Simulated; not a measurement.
For TaSi2 (model structure, started from the AlB2 type, P6/mmm, No. 191, 3 atoms in the cell), LDA (plane waves, PAW) gives:

| Property | Result |
|---|---|
| lattice constant a | 4.341 Å |
| c axis length | 2.609 Å |
| cohesive energy | 6.78 eV/atom |

Question: What does r²SCAN+rVV10 (PAW) give for the same quantities?

Answer: 
- lattice constant a: 4.363 Å (goes up by 0.5 %)
- lattice parameter c: 2.624 Å (increases by 0.6 %)
- cohesive energy: 5.94 eV/atom (falls by 0.84 eV/atom)

Changes are worked out from the printed values.

Unless a cell is named, each level is at its own relaxed cell (LDA 14.19, r²SCAN+rVV10 14.42 Å³/atom).

Levels without +SOC leave out spin–orbit coupling, which shifts energies and cells of such heavy elements.

The program's density-functional and Hartree–Fock values are scalar-relativistic unless marked +SOC, with PAW data made under PBE.

A model structure was made by putting elements into a prototype or built by hand; it is no filed structure, need not be a known phase, and can be a saddle point held by its symmetry.

The program is an electronic-structure code.
